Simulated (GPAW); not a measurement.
```
CELL_PARAMETERS angstrom
     -2.66651     2.66651     5.25488
      2.66651    -2.66651     5.25488
      2.66651     2.66651    -5.25488
ATOMIC_POSITIONS crystal
  Cd 0.75000 0.25000 0.50000
  Cd 0.00000 0.00000 0.00000
  Si 0.25000 0.75000 0.50000
  Si 0.50000 0.50000 0.00000
  P  0.13240 0.12500 0.50740
  P  0.61760 0.62500 0.49260
  P  0.37500 0.86760 0.99260
  P  0.87500 0.38240 0.00740
```

Method of the run: PBE, GPAW PAW datasets PBE (gpaw-data 1.0.1) (plane waves; GPAW 25.7.0).

The set-up and first iterations of a GPAW log for CdSiP2 (I-42d, 8 atoms in the cell):

```
Input parameters:
  convergence: {density: 1e-05}
  kpts: {gamma: True,
         size: (6, 6, 6)}
  maxiter: 100
  mode: {ecut: 600,
         name: pw}
  nbands: -14
  occupations: {name: methfessel-paxton,
                order: 0,
                width: 0.272}
  symmetry: {symmorphic: False,
             tolerance: 0.0005}
  xc: PBE

species:
  Cd:
    name: Cadmium
    Z: 48.0
    valence: 12
    core: 36
    charge: 0.0
    file: Cd.PBE.gz

    # Using partial waves for Cd as LCAO basis

  Si:
    name: Silicon
    Z: 14.0
    valence: 4
    core: 10
    charge: 0.0
    file: Si.PBE.gz

    # Using partial waves for Si as LCAO basis

  P:
    name: Phosphorus
    Z: 15.0
    valence: 5
    core: 10
    charge: 0.0
    file: P.PBE.gz

    # Using partial waves for P as LCAO basis

Reference energy: -357330.579808  # eV

Spin-paired calculation

Convergence criteria:
 Maximum [total energy] change in last 3 cyles: 0.0005 eV / valence electron
   [... lines left out ...]
  External potential:
    NoExternalPotential

XC parameters: PBE with 2 nearest neighbor stencil

Number of atoms: 8
Number of atomic orbitals: 42
Number of bands in calculation: 40
Number of valence electrons: 52
Bands to converge: occupied

Density initialized from atomic densities
  40 bands from LCAO basis set

Atomic positions and initial magnetic moments

Positions:
   0 Cd     0.000000    2.666513    2.627441    ( 0.0000,  0.0000,  0.0000)
   1 Cd     0.000000    0.000000    0.000000    ( 0.0000,  0.0000,  0.0000)
   2 Si     2.666513    0.000000    2.627441    ( 0.0000,  0.0000,  0.0000)
   3 Si     0.000000    0.000000    5.254881    ( 0.0000,  0.0000,  0.0000)
   4 P      1.333257    1.372721   -1.313720    ( 0.0000,  0.0000,  0.0000)
   5 P      1.333256    1.293792    3.941161    ( 0.0000,  0.0000,  0.0000)
   6 P      3.960305    1.333257    1.313720    ( 0.0000,  0.0000,  0.0000)
   7 P     -1.293792    1.333256    6.568601    ( 0.0000,  0.0000,  0.0000)

Unit cell:
           periodic     x           y           z      points  spacing
  1. axis:    yes   -2.666513    2.666513    5.254881    40     0.1189
  2. axis:    yes    2.666513   -2.666513    5.254881    40     0.1189
  3. axis:    yes    2.666513    2.666513   -5.254881    40     0.0943

  Lengths:   6.467948   6.467948   6.467948
  Angles:  131.305522 131.305522  71.328117

Effective grid spacing dv^(1/3) = 0.1327
     iter     time        total  log10-change:
                         energy   eigst   dens
iter:   1 --:--:--   -35.114557
iter:   2 --:--:--   -34.945839   -1.21  -1.04
iter:   3 --:--:--   -33.850464   -1.10  -1.06
iter:   4 --:--:--   -33.944040   -2.22  -1.41
iter:   5 --:--:--   -34.093769   -1.36  -1.50
iter:   6 --:--:--   -33.750857   -1.80  -1.84
iter:   7 --:--:--   -33.737444   -3.37  -2.00
iter:   8 --:--:--   -33.739546c  -3.16  -2.42
iter:   9 --:--:--   -33.739892c  -2.99  -2.56
iter:  10 --:--:--   -33.733637c  -3.56  -2.75
iter:  11 --:--:--   -33.733620c  -5.06  -3.14
iter:  12 --:--:--   -33.733798c  -5.46  -3.42
iter:  13 --:--:--   -33.733562c  -5.48  -3.43
iter:  14 --:--:--   -33.733523c  -6.24  -3.60
iter:  15 --:--:--   -33.733490c  -6.13  -3.70
iter:  16 --:--:--   -33.733485c  -6.09  -3.81
iter:  17 --:--:--   -33.733484c  -7.50c -3.85
iter:  18 --:--:--   -33.733484c  -7.32  -3.89
iter:  19 --:--:--   -33.733489c  -6.44  -3.94
iter:  20 --:--:--   -33.733483c  -6.73  -4.18
```

Task: Will this run converge, and how will it end?

Result: The run converged in 30 iterations. Convergence of the loop says nothing yet on basis, mesh or lower states. It ends on: free energy E − TS (from the program's reference atoms) -33.7335 eV; pressure 16.77 GPa; largest force (vector length) 2.895 eV/Å. The log goes on:

```
iter:  21 --:--:--   -33.733483c  -8.58c -4.31
iter:  22 --:--:--   -33.733483c  -8.31c -4.36
iter:  23 --:--:--   -33.733483c  -8.16c -4.47
iter:  24 --:--:--   -33.733485c  -7.05  -4.52
iter:  25 --:--:--   -33.733483c  -6.93  -4.46
iter:  26 --:--:--   -33.733483c  -8.21c -4.75
iter:  27 --:--:--   -33.733483c  -8.92c -4.81
iter:  28 --:--:--   -33.733483c  -8.65c -4.88
iter:  29 --:--:--   -33.733483c  -9.85c -4.94
iter:  30 --:--:--   -33.733483c  -9.52c -5.03c
Converged after 30 iterations.

Dipole moment: (-0.545181, 0.545181, 0.000005) |e|*Ang

Energy contributions relative to reference atoms: (reference = -357330.579808)

Kinetic:        +98.931791
Potential:      -82.916764
External:        +0.000000
XC:             -49.858608
Entropy (-ST):   -0.000068
Local:           +0.110132
SIC:             +0.000000
--------------------------
Free energy:    -33.733517
Extrapolated:   -33.733483

Showing only first 2 kpts
 Kpt  Band  Eigenvalues  Occupancy
  0    24      6.77374    1.99906
  0    25      6.89898    1.99214
  0    26      7.95035    0.00498
  0    27      8.79460    0.00000

  1    24      6.11531    2.00000
  1    25      6.67146    1.99988
  1    26      8.45312    0.00000
  1    27      9.47633    0.00000

Fermi level: 7.41024

Gap: 1.051 eV
Transition (v -> c):
  (s=0, k=0, n=25, [0.00, 0.00, 0.00]) -> (s=0, k=0, n=26, [0.00, 0.00, 0.00])
No difference between direct/indirect transitions
   [... lines left out ...]
  1 Cd    0.00000    0.00000    0.00000
  2 Si    0.00000    0.00000    0.00000
  3 Si    0.00000    0.00000    0.00000
  4 P     0.00000    2.89479   -0.00000
  5 P    -0.00000   -2.89479    0.00000
  6 P    -2.89479   -0.00000    0.00000
  7 P     2.89479    0.00000   -0.00000

Stress tensor:
    -0.107492    -0.000000    -0.000000
    -0.000000    -0.107492     0.000000
    -0.000000     0.000000    -0.099008
Stress (GPa, Voigt): [-17.2221 -17.2221 -15.8628   0.      -0.      -0.    ]
```

For comparison: a first run was changed to give this one (lattice scaled by 0.98), and from it to this one the free energy goes up by 92.7 meV/atom, the pressure goes from 9.04 to 16.77 GPa and the largest force goes from 2.605 to 2.895 eV/Å.

The starting cell was generated: these elements placed on a structure prototype, without a prior relaxation; it need not be a known phase or ordering of this composition. For this run, on top of that: lattice scaled by 0.98. With a pressure of about 17 GPa the cell is away from its equilibrium volume at this level. Forces in this geometry exceed 1 eV/Å. The log's line on a gap gives a spacing of levels on this mesh, which the program prints for metals too.

The run was DFT PBE, plane waves, GPAW PAW datasets PBE (gpaw-data 1.0.1). Main settings of its input:

```
key                              value
-------------------  -----------------
mode                                pw
ecut                            600 eV
xc                                 PBE
kpts                             6 6 6
mesh shift (steps)               0 0 0
occupations.name     methfessel-paxton
occupations.width             0.272 eV
occupations.order                    0
nbands                             -14
convergence.density   1e-05 e/electron
symmetry.symmorphic              false
symmetry.tolerance              0.0005
```
